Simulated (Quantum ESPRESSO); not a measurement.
A user runs Quantum ESPRESSO on CsAuI₄O₁₂ (C2, 18 atoms in the cell) and asks whether the run is sound. The aim is a self-consistent single point with DFT, LDA (PZ), plane waves, GBRV 1.5 ultrasoft (LDA) pseudopotentials.

Cell that was meant: a = 7.4767 Å, b = 7.4767 Å, c = 8.5317 Å, α = 107.50°, β = 107.50°, γ = 44.16°.

Part of the input:

```fortran
  nat = 18,
  ntyp = 4,
  ecutwfc = 40,
  ecutrho = 80,
  occupations = 'smearing',
  smearing = 'fd',
  degauss = 0.0073499,
```

Output, abridged:

```
     Message from routine set_cutoff:
     ecutrho < 4*ecutwfc, are you sure?
     Message from routine setup:
   [... lines left out ...]
        k(   11) = (   0.0000000  -0.6650046   0.0000000), wk =   0.1250000
        k(   12) = (   0.0000000  -0.6650046  -0.4632531), wk =   0.1250000
        k(   13) = (  -0.5395809   0.0000000  -0.1851608), wk =   0.0625000
        k(   14) = (  -0.5395809   0.0000000  -0.6484139), wk =   0.0625000

     Dense  grid:    25615 G-vectors     FFT dimensions: (  45,  45,  45)

     Initial potential from superposition of free atoms

     starting charge     119.9677, renormalised to     120.0000

     negative rho (up, down):  4.971E-06 0.000E+00
     Self-consistent Calculation

     iteration #  1     ecut=    40.00 Ry     beta= 0.70

     negative rho (up, down):  3.167E-05 0.000E+00

     total energy              =    -819.06180567 Ry
     estimated scf accuracy    <       7.38124789 Ry

     iteration #  2     ecut=    40.00 Ry     beta= 0.70

     total energy              =    -819.66619803 Ry
     estimated scf accuracy    <      17.42527313 Ry

     iteration #  3     ecut=    40.00 Ry     beta= 0.70

     total energy              =    -822.67688328 Ry
     estimated scf accuracy    <       2.61554747 Ry

   [... 11 blocks of this kind left out ...]

     iteration # 15     ecut=    40.00 Ry     beta= 0.70

     negative rho (up, down):  1.679E-05 0.000E+00

     total energy              =    -822.98212032 Ry
     estimated scf accuracy    <          1.3E-09 Ry

     iteration # 16     ecut=    40.00 Ry     beta= 0.70

     negative rho (up, down):  1.679E-05 0.000E+00
     End of self-consistent calculation

     the Fermi energy is     4.8757 ev

!    total energy              =    -822.98212032 Ry
     estimated scf accuracy    <          6.8E-11 Ry
     smearing contrib. (-TS)   =      -0.00000389 Ry
     internal energy E=F+TS    =    -822.98211643 Ry

     convergence has been achieved in  16 iterations

     negative rho (up, down):  1.679E-05 0.000E+00

     Forces acting on atoms (cartesian axes, Ry/au):

     atom    1 type  1   force =     0.00000000    0.00082124    0.00000000
     atom    2 type  2   force =     0.00000000   -0.00797619    0.00000000
     atom    3 type  3   force =     0.00621543   -0.01543538    0.02075157
     atom    4 type  3   force =    -0.00621543   -0.01543538   -0.02075157
   [... lines left out ...]
     Total force =     0.066736     Total SCF correction =     0.000019
   [... lines left out ...]

     negative rho (up, down):  1.679E-05 0.000E+00
          total   stress  (Ry/bohr**3)                   (kbar)     P=      -20.27
  -0.00014422   0.00000000   0.00001834          -21.22        0.00        2.70
   0.00000000  -0.00010644   0.00000000            0.00      -15.66        0.00
   0.00001834   0.00000000  -0.00016279            2.70        0.00      -23.95

   JOB DONE.
```

Task: Can these results be used? Check the input.

Result: The run is not sound. The fault is a density cutoff or grid that is too coarse. The charge density holds wave vectors up to twice those of the orbitals (four times the energy cutoff), and augmentation charges need more still. To fix it, restore the density cutoff. The run converged in 16 iterations without an error; against the sound input the free energy drops by 10.2 meV/atom, the pressure goes from -2.59 to -2.03 GPa, the largest force hardly changes (0.683 to 0.684 eV/Å), nor does the gap on the mesh (2.193 to 2.175 eV). The sound run also has a denser k-point mesh (5×5×3 against 4×4×2), so these differences hold both changes.

An input that runs soundly differs in these lines (not the only fix; some lines may just follow from the change or write a value another way):
```diff
-  ecutrho = 80,
+  ecutrho = 320,
-4 4 2  0 0 0
+5 5 3  0 0 0
```

With that input, the run converged in 16 iterations: free energy E − TS -11197.0578 eV; top of the valence band (on the code's own zero) 3.75 eV; gap on the k-point mesh 2.19 eV; pressure -2.59 GPa; largest force (vector length) 0.683 eV/Å (DFT, LDA (PZ), plane waves, GBRV 1.5 ultrasoft (LDA) pseudopotentials).

On the sound input: the starting cell comes from a database of published, mostly measured structures (it also holds non-ambient and calculated ones), without a prior relaxation at this level. Its lattice was rescaled by a random factor within 2.5 % of one. Spin-orbit coupling is off.
